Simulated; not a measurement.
Consider SnSe (space group Pnma, No. 62; a = 11.492 Å, b = 4.169 Å, c = 4.385 Å; layered, stacked along the Cartesian x axis).

(Cell as relaxed with PBE-D3(BJ).)

Levels (PAW, earlier PAW set): PBE-D3(BJ) (420 eV, spin-orbit coupling left out); PBEsol-D3(BJ) (420 eV, no SOC).

Each level relaxes its own structure.

```
base             PBE-D3(BJ)  PBEsol-D3(BJ)
---------------  ----------  -------------
volume per atom    26.26 Å³       24.45 Å³
band gap            0.46 eV        0.21 eV
```

One thing is altered: electrons 3.0×10^21 cm⁻³, on a uniform background at fixed cell.

| quantity | PBE-D3(BJ) | PBEsol-D3(BJ) |
|---|---|---|
| gap between the host's bands | 0.30 eV | ___ |
| gap character | indirect, k = (0, 0, 0.364) in the run's primitive reciprocal basis → Y–Γ (33 % along) | ___ |
| largest internal atomic displacement | 0.055 Å | ___ |
| Fermi level relative to the doped band's edge (positive inside the band; to 0.05 eV) | +0.65 eV | ___ |

Given the PBE-D3(BJ) results, estimate those of PBEsol-D3(BJ).


- gap between the host's bands, PBEsol-D3(BJ): 0.10 eV
- gap character, PBEsol-D3(BJ): indirect, Γ–Z (83 % along) → Γ–Z (17 % along)
- largest internal atomic displacement, PBEsol-D3(BJ): 0.096 Å
- Fermi level relative to the doped band's edge (positive inside the band; to 0.05 eV), PBEsol-D3(BJ): +0.65 eV

PBE-D3(BJ)'s gap between the host's bands lies 0.20 eV above PBEsol-D3(BJ)'s; they disagree on the gap character; PBE-D3(BJ)'s largest internal atomic displacement lies 0.041 Å below PBEsol-D3(BJ)'s; the two agree on the Fermi level from band edge. Neither level is exact; PBEsol-D3(BJ) is the comparison here, not a measurement.

Charged cell with a jellium background: band edges are those of the host's band count, energies are not comparable with the neutral cell, and many-body gap narrowing is missing. No phonon test of stability was made. The program warned that a D3 coordination switch lies within reach, so dispersion energies are less smooth here. The zero or small gap of SnSe can change with the level of theory.
